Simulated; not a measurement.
Cell of BeTe/MgS zinc blende (001) superlattice Be6Mg6S5Te7 on BeTe, with like interfaces (MgS held in this type, which need not be the stable form), relaxed at this level with a, b, angles of the cell held:

```xyz
24
Lattice="4.0051 0.0000 0.0000 0.0000 4.0051 0.0000 0.0000 0.0000 35.1047" Properties=species:S:1:pos:R:3 pbc="T T T"
Be     0.0000     0.0000     1.6494
Te     2.0026     0.0000     3.0693
Be     2.0026     2.0026     4.4855
Te     0.0000     2.0026     5.9000
Be     0.0000     0.0000     7.3142
Te     2.0026     0.0000     8.7281
Be     2.0026     2.0026    10.1421
Te     0.0000     2.0026    11.5562
Be     0.0000     0.0000    12.9707
Te     2.0026     0.0000    14.3869
Be     2.0026     2.0026    15.8068
Te     0.0000     2.0026    17.2017
Mg     0.0000     0.0000    19.0867
S      2.0026     0.0000    20.5356
Mg     2.0026     2.0026    21.9740
S      0.0000     2.0026    23.4093
Mg     0.0000     0.0000    24.8448
S      2.0026     0.0000    26.2805
Mg     2.0026     2.0026    27.7161
S      0.0000     2.0026    29.1517
Mg     0.0000     0.0000    30.5870
S      2.0026     0.0000    32.0253
Mg     2.0026     2.0026    33.4743
Te     0.0000     2.0026     0.2545
```

Calculation: PBE (plane waves to 420 eV, PAW). Spin–orbit coupling is left out. Its k-point mesh 6×6×1, Fermi–Dirac width 0.01 eV.

### Question
Give the plane-averaged electrostatic potential energy of an electron along the normal (the smooth PAW potential), about its mean over the cell.

### Answer
(z (Å), V (eV)): (0.000, 2.55); (0.293, 3.63); (0.585, 1.85); (0.878, 0.08); (1.170, 0.11); (1.463, 0.09); (1.755, 0.00); (2.048, 0.32); (2.340, -0.07); (2.633, 0.90); (2.925, 3.07); (3.218, 3.05); (3.510, 0.87); (3.803, -0.06); (4.096, 0.32); (4.388, 0.01); (4.681, 0.15); (4.973, 0.19); (5.266, -0.01); (5.558, 1.62); (5.851, 3.43); (6.143, 2.41); (6.436, 0.31); (6.728, 0.02); (7.021, 0.28); (7.313, -0.05); (7.606, 0.28); (7.899, 0.02); (8.191, 0.30); (8.484, 2.40); (8.776, 3.43); (9.069, 1.63); (9.361, -0.01); (9.654, 0.18); (9.946, 0.14); (10.239, 0.00); (10.531, 0.30); (10.824, -0.07); (11.116, 0.87); (11.409, 3.05); (11.702, 3.06); (11.994, 0.89); (12.287, -0.07); (12.579, 0.31); (12.872, 0.01); (13.164, 0.15); (13.457, 0.21); (13.749, -0.01); (14.042, 1.60); (14.334, 3.42); (14.627, 2.43); (14.920, 0.33); (15.212, 0.03); (15.505, 0.29); (15.797, -0.07); (16.090, 0.21); (16.382, -0.02); (16.675, 0.44); (16.967, 2.63); (17.260, 3.60); (17.699, 0.85); (17.991, 0.65); (18.284, 1.66); (18.576, 0.38); (18.869, -2.31); (19.161, -3.14); (19.454, -1.25); (19.746, 0.35); (20.039, -0.73); (20.331, -1.58); (20.624, -1.67); (20.917, -1.22); (21.209, 0.11); (21.502, -0.39); (21.794, -2.64); (22.087, -2.98); (22.379, -0.90); (22.672, 0.27); (22.964, -0.98); (23.257, -1.64); (23.549, -1.65); (23.842, -1.03); (24.134, 0.25); (24.427, -0.80); (24.720, -2.93); (25.012, -2.71); (25.305, -0.48); (25.597, 0.14); (25.890, -1.19); (26.182, -1.67); (26.475, -1.60); (26.767, -0.79); (27.060, 0.30); (27.352, -1.24); (27.645, -3.12); (27.937, -2.37); (28.230, -0.14); (28.523, -0.08); (28.815, -1.36); (29.108, -1.68); (29.400, -1.53); (29.693, -0.52); (29.985, 0.23); (30.278, -1.70); (30.570, -3.20); (30.863, -1.96); (31.155, 0.14); (31.448, -0.33); (31.741, -1.47); (32.033, -1.68); (32.326, -1.43); (32.618, -0.23); (32.911, 0.12); (33.203, -2.05); (33.496, -3.21); (33.788, -1.47); (34.081, 1.08); (34.373, 1.45); (34.666, 0.44); (34.958, 1.44)
